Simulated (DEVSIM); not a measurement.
System: Cr/ZrO2/SiO2/p-Si capacitor, at 300 K.

| layer (left to right) | material | thickness (nm) | Na (cm⁻³) |
|---|---|---|---|
| 1 | ZrO2 | 8.70 | - |
| 2 | SiO2 | 0.530 | - |
| 3 | Si | 1400 | 1.6e17 |

Metal gate on the left, work function 4.5 eV. Fixed charge at the semiconductor interface 2.9e10 cm⁻² (in units of +e); no interface traps.

Constants are typed, rounded textbook-type inputs, not results; the design itself was drawn at random and stands for no fabricated device. Values at 300 K.

```tsv
parameter	ZrO2	SiO2	Si
gap (eV)	5.7	9	1.124
affinity (eV)	2.6	0.9	4.05
permittivity	25	3.9	11.7
Nc (cm⁻³)	-	-	2.86e19
Nv (cm⁻³)	-	-	3.1e19
```

DEVSIM, 1D Poisson equation in equilibrium, Boltzmann statistics, complete ionisation; no quantum confinement or tunnelling. Metal contacts follow the ideal Schottky-Mott rule: no Fermi-level pinning, no interface dipoles.

Q: Tabulate band edges, carrier densities and field at 0.1 V on the gate.

A: Energies count from the Fermi level of the right contact; mesh points crowd at the junctions.

| x (μm) | Ec (eV) | Ev (eV) | n (cm⁻³) | p (cm⁻³) | field (V/cm) |
|---|---|---|---|---|---|
| 0.000 | 1.800 | -3.900 | < 1e2 | < 1e2 | 73000 |
| 0.001154 | 1.808 | -3.892 | < 1e2 | < 1e2 | 73000 |
| 0.003258 | 1.824 | -3.876 | < 1e2 | < 1e2 | 73000 |
| 0.005983 | 1.844 | -3.856 | < 1e2 | < 1e2 | 73000 |
| 0.008241 | 1.860 | -3.840 | < 1e2 | < 1e2 | 73000 |
| 0.008950 | 3.576 | -5.424 | < 1e2 | < 1e2 | 470000 |
| 0.009591 | 0.444 | -0.680 | 9.9e11 | 1.2e8 | 160000 |
| 0.01213 | 0.484 | -0.640 | 2.1e11 | 5.5e8 | 150000 |
| 0.01692 | 0.555 | -0.569 | 1.4e10 | 8.5e9 | 140000 |
| 0.02671 | 0.682 | -0.442 | 1.0e8 | 1.2e12 | 120000 |
| 0.04732 | 0.872 | -0.252 | 64000 | 1.8e15 | 67000 |
| 0.1164 | 0.988 | -0.136 | 730 | 1.6e17 | 280 |
| 0.2440 | 0.988 | -0.136 | 730 | 1.6e17 | ≈ 0 |
| 0.5049 | 0.988 | -0.136 | 730 | 1.6e17 | ≈ 0 |
| 1.042 | 0.988 | -0.136 | 730 | 1.6e17 | ≈ 0 |
| 1.235 | 0.988 | -0.136 | 730 | 1.6e17 | ≈ 0 |
| 1.327 | 0.988 | -0.136 | 730 | 1.6e17 | ≈ 0 |
| 1.372 | 0.988 | -0.136 | 730 | 1.6e17 | ≈ 0 |
| 1.397 | 0.988 | -0.136 | 730 | 1.6e17 | ≈ 0 |
| 1.404 | 0.988 | -0.136 | 730 | 1.6e17 | ≈ 0 |
| 1.407 | 0.988 | -0.136 | 730 | 1.6e17 | ≈ 0 |
| 1.409 | 0.988 | -0.136 | 730 | 1.6e17 | ≈ 0 |
